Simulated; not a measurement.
## BaTiO3, response to strain

Base system: BaTiO3 (space group R3m, No. 160).

```yaml
crystal:
  lattice:
    - [2.86375, 1.65338, 2.35702]
    - [-2.86375, 1.65338, 2.35702]
    - [0.00000, -3.30677, 2.35702]
  atoms:
    - { symbol: Ba, position: [0.00352, 0.00352, 0.00352] }
    - { symbol: Ti, position: [0.51781, 0.51781, 0.51781] }
    - { symbol: O, position: [0.48682, 0.97611, 0.48682] }
    - { symbol: O, position: [0.48682, 0.48682, 0.97611] }
    - { symbol: O, position: [0.97611, 0.48682, 0.48682] }
```

Cartesian axes are those of the cell as printed.

Strains are applied to the cell and any free atomic positions relax; under biaxial strain the out-of-plane vector relaxes too.

Levels (PAW, earlier PAW set): PBE (420 eV, no spin-orbit coupling); r2SCAN (500 eV, no spin-orbit coupling).

The base cell above is that of PBE; each level relaxes its own structures.

Notes on the quantities. pressure: mean of the normal stresses, compression positive.

```tsv
case	pressure, PBE	pressure, r2SCAN
biaxial strain −0.66 %, plane normal [001], relaxed out of plane	1.27 GPa	___
biaxial strain +0.40 %, plane normal [001], relaxed out of plane	-0.72 GPa	___
biaxial strain +0.77 %, plane normal [001], relaxed out of plane	-1.36 GPa	-1.58 GPa
isotropic strain +1.05 %	-2.70 GPa	-3.28 GPa
isotropic strain +1.13 %	-2.88 GPa	___
isotropic strain +5.79 %	-9.16 GPa	-11.17 GPa
uniaxial strain ε_xx = +5.80 %	-4.46 GPa	___
tensor shear ε_yz = −2.45 %	0.37 GPa	0.46 GPa
```

**Question.** Some entries are withheld; estimate them.

**Answer.** 
- biaxial strain −0.66 %, plane normal [001], relaxed out of plane, pressure, r2SCAN: 1.49 GPa
- biaxial strain +0.40 %, plane normal [001], relaxed out of plane, pressure, r2SCAN: -0.84 GPa
- isotropic strain +1.13 %, pressure, r2SCAN: -3.50 GPa
- uniaxial strain ε_xx = +5.80 %, pressure, r2SCAN: -5.33 GPa

The two levels differ by at most about 2.01 GPa. They put the cases in the same order.

No phonon test of stability was made. All final runs are without spin polarisation. This is not the structure that BaTiO3 has at room temperature and ambient pressure.
